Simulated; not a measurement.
Subject: the energy of one form of Ru over another. The value is E(A) − E(B), in meV per atom.

A: Ru (I4/mmm), 1 atom in the cell; this is a structure built by hand that this text hasn't matched to a measured one; spin state with PBE: net moment 0.6 μB a cell, k-point mesh 28×28×28 on the run's own vectors.
```
Ru
1.0
   -1.61896     1.61896     1.36841
    1.61896    -1.61896     1.36841
    1.61896     1.61896    -1.36841
Ru
1
Direct
  0.00000   0.00000   0.00000
```

B: Ru (hcp, P6₃/mmc), 2 atoms in the cell; spin state with PBE: run without spin, k-point mesh 30×30×14 on the run's own vectors.
```
CELL_PARAMETERS angstrom
      2.72185     0.00000     0.00000
     -1.36093     2.35720     0.00000
      0.00000     0.00000     4.29393
ATOMIC_POSITIONS crystal
  Ru 0.33333 0.66667 0.25000
  Ru 0.66667 0.33333 0.75000
```

Plane-wave PAW calculations with the program, its default PAW set, cutoff 420 eV. The structures are at rest with PBE. Neutral cells; Fermi-Dirac smearing of at most 0.10 eV in the solids, energies taken to zero width. A dispersion term (D3(BJ), or D4 for r2SCAN) was computed beside these levels and is taken off wherever the name lacks it. Nuclei at rest; no vibrational terms. No search over spin orders was made beyond those shown. No phonons were computed, so the higher form may be unstable once its symmetry is let go.

Give the value at the level PBE.

521 meV/atom for A less B, so Ru (hcp, P6₃/mmc) (B) lies lower.
